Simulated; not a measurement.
Rock-salt TbN, treated with r²SCAN (PAW).

Numerical settings: plane-wave cutoff 560 eV, 20×20×20 k mesh, Fermi–Dirac smearing 0.05 eV, spin-polarised with parallel moments, scalar-relativistic PAW data made under PBE.

A third-order Birch–Murnaghan fit to the energies gives V0 = 14.657 Å³/atom, B0 = 154 GPa, B′ = 4.1.

| V (Å³/atom) | P (GPa) |
|---|---|
| 13.777 | 10.83 |
| 14.070 | [?] |
| 14.363 | [?] |
| 14.656 | 0.01 |
| 14.950 | -2.90 |
| 15.243 | [?] |
| 15.536 | [?] |

Q: Estimate the withheld pressures from this fit; the answers are the runs' own values.

A: 
- 14.070, P (GPa): 6.84
- 14.363, P (GPa): 3.24
- 15.243, P (GPa): -5.55
- 15.536, P (GPa): -7.95

The formula P = (3/2) B0 (x^(7/3) − x^(5/3)) [1 + (3/4)(B′ − 4)(x^(2/3) − 1)] with x = V0/V meets the computed pressures within 0.03 GPa when these rounded values are put in.

Measured, for comparison: equilibrium volume per atom 14.90 Å³/atom (temperature not stated, not corrected to a static lattice; as tabulated in Natali et al. (2013), arXiv:1208.2410). Computed (rounded) less measured: equilibrium volume per atom -1.6 %. A static lattice is as a rule a little smaller and stiffer than an uncorrected measurement, which narrows the difference in the equilibrium volume per atom and would widen misses of the other sign.

Note: the magnetic order was assumed, not searched for or taken from measurement; the 4f shell is treated without U or exact exchange, so its levels and filling can be wrong.

Spin–orbit coupling is not included; it can open a gap where bands touch, and shift volumes and moduli.

Cost on a shared machine: roughly 18 core-minutes.
